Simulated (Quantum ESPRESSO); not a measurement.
Output of a Quantum ESPRESSO run (abridged):

```
     Message from routine setup:
     using ibrav=0 with symmetry is DISCOURAGED, use correct ibrav instead
     G-vector sticks info
     --------------------
     sticks:   dense  smooth     PW     G-vecs:    dense   smooth      PW
     Sum        1481     749    237                35239    12437    2279

     bravais-lattice index     =            0
     lattice parameter (alat)  =       8.1108  a.u.
     unit-cell volume          =     305.2220 (a.u.)^3
     number of atoms/cell      =            2
     number of atomic types    =            1
     number of electrons       =        10.00
     number of Kohn-Sham states=            9
     kinetic-energy cutoff     =      45.0000  Ry
     charge density cutoff     =     360.0000  Ry
     scf convergence threshold =      1.0E-10
     mixing beta               =       0.7000
     number of iterations used =            8  plain     mixing
     Exchange-correlation= PBE
                           (   1   4   3   4   0   0   0)

     crystal axes: (cart. coord. in units of alat)
               a(1) = (   0.437416   0.252542   0.863070 )
               a(2) = (  -0.437416   0.252542   0.863070 )
               a(3) = (   0.000000  -0.505084   0.863070 )

     reciprocal axes: (cart. coord. in units 2 pi/alat)
               b(1) = (  1.143077  0.659956  0.386218 )
               b(2) = ( -1.143077  0.659956  0.386218 )
               b(3) = (  0.000000 -1.319911  0.386218 )

     ./As.pbe-n-rrkjus_psl.0.2.UPF
     Pseudo is Ultrasoft + core correction, Zval =  5.0
     Using radial grid of 1209 points,  4 beta functions with:
     Q(r) pseudized with 0 coefficients

     atomic species   valence    mass     pseudopotential
     As                5.00    74.92160     As( 1.00)

      2 Sym. Ops., with inversion, found

   Cartesian axes

     site n.     atom                  positions (alat units)
         1        As     tau(   1) = (  -0.0042324  -0.0032543   0.5767896  )
         2        As     tau(   2) = (   0.0042324   0.0032543   2.0124202  )

   Crystallographic axes

     site n.     atom                  positions (cryst. coord.)
         1        As     tau(   1) = (  0.2157810  0.2254570  0.2270620  )
         2        As     tau(   2) = (  0.7842190  0.7745430  0.7729380  )

     number of k points=   172  Fermi-Dirac smearing, width (Ry)=  0.0073
                       cart. coord. in units 2pi/alat
        k(    1) = (   0.0000000   0.0000000   0.0000000), wk =   0.0058309
        k(    2) = (   0.0000000  -0.1885588   0.0551740), wk =   0.0116618
        k(    3) = (   0.0000000  -0.3771176   0.1103481), wk =   0.0116618
   [... 169 lines left out ...]

     Dense  grid:    35239 G-vectors     FFT dimensions: (  50,  50,  50)

     Smooth grid:    12437 G-vectors     FFT dimensions: (  36,  36,  36)

     Initial potential from superposition of free atoms

     starting charge       9.9995, renormalised to      10.0000

     Self-consistent Calculation

     iteration #  1     ecut=    45.00 Ry     beta= 0.70
     Davidson diagonalization with overlap

---- Real-time Memory Report at c_bands before calling an iterative solver
            93 MiB given to the printing process from OS
            62 MiB allocation reported by mallinfo(arena+hblkhd)
------------------
     ethr =  1.00E-02,  avg # of iterations =  5.2

     Threshold (ethr) on eigenvalues was too large:
     Diagonalizing with lowered threshold

     Davidson diagonalization with overlap

---- Real-time Memory Report at c_bands before calling an iterative solver
           117 MiB given to the printing process from OS
            86 MiB allocation reported by mallinfo(arena+hblkhd)
------------------
     ethr =  1.26E-04,  avg # of iterations =  3.0

     total energy              =     -36.39836978 Ry
     estimated scf accuracy    <       0.01254776 Ry

     iteration #  2     ecut=    45.00 Ry     beta= 0.70
     Davidson diagonalization with overlap

---- Real-time Memory Report at c_bands before calling an iterative solver
           117 MiB given to the printing process from OS
            86 MiB allocation reported by mallinfo(arena+hblkhd)
------------------
     ethr =  1.25E-04,  avg # of iterations =  1.0

     total energy              =     -36.39856551 Ry
     estimated scf accuracy    <       0.00086628 Ry

     iteration #  3     ecut=    45.00 Ry     beta= 0.70
     Davidson diagonalization with overlap

---- Real-time Memory Report at c_bands before calling an iterative solver
           118 MiB given to the printing process from OS
            87 MiB allocation reported by mallinfo(arena+hblkhd)
------------------
     ethr =  8.66E-06,  avg # of iterations =  2.1

     total energy              =     -36.39858877 Ry
     estimated scf accuracy    <       0.00000380 Ry

   [... 2 blocks of this kind left out ...]

     iteration #  6     ecut=    45.00 Ry     beta= 0.70
     Davidson diagonalization with overlap

---- Real-time Memory Report at c_bands before calling an iterative solver
           120 MiB given to the printing process from OS
            88 MiB allocation reported by mallinfo(arena+hblkhd)
------------------
     ethr =  9.05E-11,  avg # of iterations =  2.0

     total energy              =     -36.39859101 Ry
     estimated scf accuracy    <          9.9E-10 Ry

     iteration #  7     ecut=    45.00 Ry     beta= 0.70
     Davidson diagonalization with overlap

---- Real-time Memory Report at c_bands before calling an iterative solver
           120 MiB given to the printing process from OS
            89 MiB allocation reported by mallinfo(arena+hblkhd)
------------------
     ethr =  9.86E-12,  avg # of iterations =  1.9

     End of self-consistent calculation

          k = 0.0000 0.0000 0.0000 (  1575 PWs)   bands (ev):

    -7.8223   0.8904   4.5210   4.9842   5.2636   8.3076   9.5918   9.9629
    14.2364

     occupation numbers
     1.0000   1.0000   1.0000   1.0000   1.0000   0.0000   0.0000   0.0000
     0.0000

          k = 0.0000-0.1886 0.0552 (  1571 PWs)   bands (ev):

    -7.5543   0.1699   4.3050   4.8562   5.0428   8.7131   9.6244   9.7134
    12.9198

     occupation numbers
     1.0000   1.0000   1.0000   1.0000   1.0000   0.0000   0.0000   0.0000
     0.0000

   [... 170 blocks of this kind left out ...]

     the Fermi energy is     7.0954 ev

!    total energy              =     -36.39859101 Ry
     estimated scf accuracy    <          1.6E-11 Ry
     smearing contrib. (-TS)   =      -0.00045023 Ry
     internal energy E=F+TS    =     -36.39814078 Ry

     The total energy is F=E-TS. E is the sum of the following terms:
     one-electron contribution =       6.26945690 Ry
     hartree contribution      =       1.64976996 Ry
     xc contribution           =     -18.34645781 Ry
     ewald contribution        =     -25.97090983 Ry

     convergence has been achieved in   7 iterations

     Forces acting on atoms (cartesian axes, Ry/au):

     atom    1 type  1   force =     0.00884911    0.00701635    0.02434253
     atom    2 type  1   force =    -0.00884911   -0.00701635   -0.02434253

     Total force =     0.037950     Total SCF correction =     0.000003

          total   stress  (Ry/bohr**3)                   (kbar)     P=       27.74
   0.00017938  -0.00003106   0.00006896           26.39       -4.57       10.14
  -0.00003106   0.00022931   0.00005424           -4.57       33.73        7.98
   0.00006896   0.00005424   0.00015706           10.14        7.98       23.10

   JOB DONE.
```

### Question
Reconstruct the input of this run.

### Answer
Other spellings and defaults could give the same log, and not every line can be read from it. The input that was run (DFT, PBE, plane waves, SSSP 1.1.2 precision (PBE) pseudopotentials):

```fortran
&CONTROL
 calculation = 'scf',
 prefix = 'scf',
 outdir = './tmp/',
 pseudo_dir = './',
 verbosity = 'high',
 tprnfor = .true.,
 tstress = .true.,
/
&SYSTEM
 ibrav = 0,
 nat = 2,
 ntyp = 1,
 ecutwfc = 45,
 ecutrho = 360,
 occupations = 'smearing',
 smearing = 'fermi-dirac',
 degauss = 0.0073499,
/
&ELECTRONS
 conv_thr = 1.0d-10,
/
ATOMIC_SPECIES
As    74.9216  As.pbe-n-rrkjus_psl.0.2.UPF
ATOMIC_POSITIONS {angstrom}
As   -0.0181658192   -0.0139674318    2.4756084171
As    0.0181658192    0.0139674318    8.6374025829
K_POINTS {automatic}
7 7 7  0 0 0
CELL_PARAMETERS {angstrom}
   1.8774100000     1.0839230000     3.7043370000
  -1.8774100000     1.0839230000     3.7043370000
   0.0000000000    -2.1678460000     3.7043370000
```

The starting cell comes from a database of computed structures (which also holds hypothetical and non-ambient phases and stackings), without a prior relaxation at this level. Its atoms were displaced at random from the sites of space group no. 166.
